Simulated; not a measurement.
# Effect of N vacancy, symmetric start on BN

Base system: an 8-atom supercell of BN in the h-BN type structure (space group P6_3/mmc, No. 194; a = 2.5005 Å, c = 6.4117 Å; layered, stacked along the Cartesian z axis) at its relaxed geometry.

Perturbation: a neutral N vacancy, symmetric start, atoms relaxed at fixed cell.

All numbers come from PBEsol-D3(BJ), no spin-orbit coupling. Γ-centred 6×9×4 mesh, Fermi–Dirac width 0.01 eV.

| quantity | base | changed | shift |
|---|---|---|---|
| largest displacement of a host atom from its site in the perfect cell | – | 0.09 Å | – |
| mean distance from the defect site to its nearest host atoms (the cell's two distinct B neighbours, each counted once) | 1.44 Å | 1.38 Å | -0.06 Å |

The defect cell has an odd number of electrons, so its zero moment means a partly filled band without spin polarisation; an isolated neutral N vacancy would hold an unpaired electron. In so small a cell the defect repeats every few ångströms: this is an ordered compound, not a dilute defect. The defect started on the symmetric site and kept its symmetry, so it may sit on a saddle. Seeded moments were not kept for N vacancy. The defect cell was run with spin polarisation allowed and ends with 0.0 μB.
